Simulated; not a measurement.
Starting geometry of a relaxation of a model of amorphous Si30O66 on silicon (001), as a machine-learned potential (CHGNet) left it. It is a model cell: composition and starting density were chosen by hand.

```
O22Si31
1.0
   11.60333     0.00000     0.00000
    0.00000    11.60333     0.00000
    0.00000     0.00000    21.02515
Si O
93 66
Direct
  0.16425   0.06651   0.02186
  0.15955   0.28280   0.02802
  0.16135   0.67283   0.03189
  0.50598   0.00636   0.01226
  0.47373   0.36151   0.02259
  0.49114   0.63576   0.01597
  0.82334   0.98688   0.01669
  0.82737   0.33272   0.02097
  0.83962   0.70783   0.00573
  0.99572   0.01048   0.07780
  0.99288   0.33034   0.08385
  0.98805   0.67105   0.08299
  0.33449   0.01340   0.07686
  0.32150   0.33214   0.08922
  0.33592   0.67035   0.08531
  0.66067   0.99450   0.08360
  0.65673   0.32804   0.08114
  0.66742   0.66655   0.07284
  0.99276   0.16581   0.14922
  0.99696   0.49981   0.14588
  0.00239   0.84067   0.14379
  0.33787   0.16416   0.14991
  0.33125   0.50259   0.14996
  0.33111   0.84206   0.14454
  0.65972   0.16303   0.14677
  0.66818   0.49847   0.14331
  0.66249   0.82463   0.14346
  0.16820   0.16016   0.21127
  0.16410   0.49980   0.21215
  0.16608   0.83783   0.21235
  0.49999   0.16101   0.21618
  0.50249   0.49551   0.21223
  0.49738   0.82787   0.20966
  0.82470   0.16426   0.21152
  0.83178   0.49497   0.20994
  0.83332   0.83230   0.20639
  0.16004   0.00215   0.28050
  0.18597   0.32731   0.27209
  0.17194   0.66290   0.27747
  0.49259   0.99001   0.27787
  0.50232   0.32743   0.28086
  0.50389   0.66148   0.27616
  0.81991   0.99480   0.27273
  0.82430   0.32791   0.27765
  0.84307   0.66573   0.26977
  0.98140   0.01384   0.33887
  0.95796   0.30565   0.36194
  0.00245   0.64310   0.33829
  0.33175   0.98847   0.34659
  0.33661   0.33768   0.34536
  0.33929   0.66652   0.34352
  0.65738   0.98212   0.34113
  0.66658   0.31663   0.34593
  0.68091   0.65128   0.33418
  0.90791   0.14154   0.42055
  0.91325   0.52730   0.41688
  0.03971   0.78406   0.41061
  0.31487   0.20467   0.43298
  0.35215   0.50487   0.40865
  0.30974   0.82728   0.41189
  0.69974   0.14419   0.40341
  0.72124   0.48324   0.39995
  0.66874   0.80668   0.40273
  0.00502   0.85601   0.80284
  0.43811   0.80691   0.91140
  0.93787   0.77421   0.62935
  0.58556   0.30939   0.82958
  0.35735   0.74843   0.54684
  0.53468   0.21771   0.51411
  0.21783   0.53575   0.54115
  0.09775   0.15776   0.52794
  0.88415   0.49591   0.64347
  0.17852   0.78513   0.90582
  0.84295   0.76203   0.50139
  0.37081   0.72958   0.68573
  0.75584   0.97817   0.78995
  0.18155   0.90701   0.69516
  0.71519   0.20819   0.73105
  0.72369   0.43724   0.52088
  0.67590   0.11685   0.91534
  0.10693   0.32153   0.65076
  0.53222   0.85723   0.77481
  0.07281   0.62633   0.74099
  0.78574   0.43135   0.77881
  0.55765   0.30128   0.62385
  0.90020   0.50290   0.91058
  0.35079   0.06685   0.75865
  0.09924   0.89914   0.59489
  0.14996   0.51969   0.86552
  0.34599   0.32835   0.89068
  0.33783   0.47052   0.63214
  0.14560   0.18405   0.92968
  0.54631   0.61848   0.48737
  0.07855   0.31130   0.32416
  0.83865   0.81260   0.57375
  0.77396   0.84642   0.45350
  0.97281   0.15817   0.49282
  0.15868   0.78880   0.98169
  0.88036   0.92187   0.80834
  0.80202   0.44232   0.58878
  0.65727   0.25168   0.88919
  0.46156   0.67984   0.94083
  0.83358   0.84908   0.98656
  0.36702   0.83513   0.48674
  0.50166   0.49746   0.00309
  0.25896   0.49459   0.46950
  0.23170   0.39106   0.66207
  0.67331   0.26450   0.66330
  0.59565   0.21301   0.77256
  0.48288   0.52208   0.44254
  0.81232   0.50052   0.71250
  0.35710   0.59045   0.67673
  0.08243   0.92618   0.75104
  0.10834   0.26533   0.57860
  0.86916   0.63045   0.93797
  0.07639   0.85766   0.87000
  0.18034   0.65269   0.88105
  0.46263   0.97535   0.76016
  0.86151   0.48782   0.83544
  0.51945   0.81895   0.84852
  0.97850   0.75406   0.48050
  0.61020   0.33938   0.54732
  0.41560   0.25746   0.48167
  0.97508   0.40080   0.42184
  0.79024   0.08551   0.95801
  0.83691   0.40423   0.95191
  0.41822   0.31319   0.95567
  0.44876   0.33602   0.83652
  0.76665   0.07723   0.73331
  0.67032   0.87727   0.76258
  0.81285   0.29405   0.76251
  0.17148   0.81836   0.42795
  0.98881   0.71989   0.78305
  0.25925   0.79090   0.72067
  0.30626   0.83241   0.88605
  0.04084   0.47985   0.90948
  0.97342   0.89560   0.38229
  0.48690   0.75352   0.72827
  0.36370   0.08304   0.40611
  0.19784   0.18352   0.47406
  0.69331   0.03468   0.85171
  0.26306   0.21537   0.88398
  0.38122   0.80144   0.61826
  0.55689   0.09537   0.95429
  0.65151   0.56073   0.52875
  0.26891   0.01872   0.69938
  0.00213   0.41963   0.65165
  0.61890   0.13998   0.47263
  0.11127   0.03510   0.56632
  0.65038   0.42792   0.80400
  0.47050   0.89638   0.96666
  0.50564   0.18316   0.58985
  0.57471   0.73880   0.45093
  0.45876   0.65051   0.54515
  0.46502   0.39418   0.64865
  0.11135   0.51910   0.79075
  0.26521   0.44368   0.88014
  0.92643   0.62766   0.62789
  0.23393   0.67843   0.54681
```

Calculation: PBE, scalar-relativistic without spin-orbit coupling (plane waves to 420 eV, PAW). Sampling: the zone centre alone; Fermi-Dirac width 0.05 eV; no spin polarisation. The cell may change along c alone.

Bonds are counted up to Si-Si 2.60 Å, Si-O 1.96 Å, O-O 1.58 Å. Two cations that share two anions don't count as bonded, nor two that share one unless they lie closer than Si-Si 2.38 Å.

**Question.** What does the relaxation do?

**Answer.** The energy falls by 49 meV/atom in 35 steps, and the largest force component goes from 1.48 to 0.026 eV/Å. The run converged. The volume changes by -0.9 %, to 2806.7 Å³ (the energy change holds a step of up to some meV/atom where a fresh plane-wave basis is taken at the new cell). Stress components of up to 0.8 GPa stay. Mean coordination at one set of cut-offs (Si counts both Si and O neighbours; crystal and film together): Si 3.86 to 3.92, O 2.02 to 2.02. A later run seeded with moments lost them.

**Question.** Which 12 atoms move most, and how (Å, apart from the cell's own change and a common shift)?

**Answer.** 
```
atom     dx     dy     dz
----  -----  -----  -----
Si12  -0.49  -0.97  -0.45
Si81   0.19   0.65  -0.94
Si3   -0.59   0.39   0.58
Si8    0.30   0.79   0.14
Si87   0.34   0.26  -0.68
O95   -0.08  -0.64  -0.34
Si74   0.33  -0.53  -0.34
O96    0.12  -0.64  -0.29
O135  -0.15   0.32   0.60
O132  -0.11   0.34  -0.59
O137  -0.15   0.48   0.30
O156   0.46   0.19   0.26
```
